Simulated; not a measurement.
Start from GaAs in the zinc blende structure (space group F-43m, No. 216; a = 5.6594 Å).

Modification: a fraction x = 0.333 of the Ga sites is given to Al, ordered in a cell of 6 atoms (starting symmetry P3m1) and fully relaxed.

Levels (PAW, earlier PAW set): PBEsol (420 eV, without spin-orbit coupling); HSE06 (420 eV, no spin-orbit coupling); PBEsol+SOC (420 eV, noncollinear with spin-orbit coupling).

At the geometry relaxed with PBEsol, these levels gave the following band gaps, in shuffled order: (a) 0.72 eV, (b) 0.62 eV, (c) 1.67 eV.

Problem. Match each gap to its level.

Solution. (a) PBEsol; (b) PBEsol+SOC; (c) HSE06.

Single points use the geometry relaxed with PBEsol. Differences between runs with and without spin-orbit coupling are approximate. These are small ordered cells, not random alloys; other orderings at the same x differ. No phonon test of stability was made.
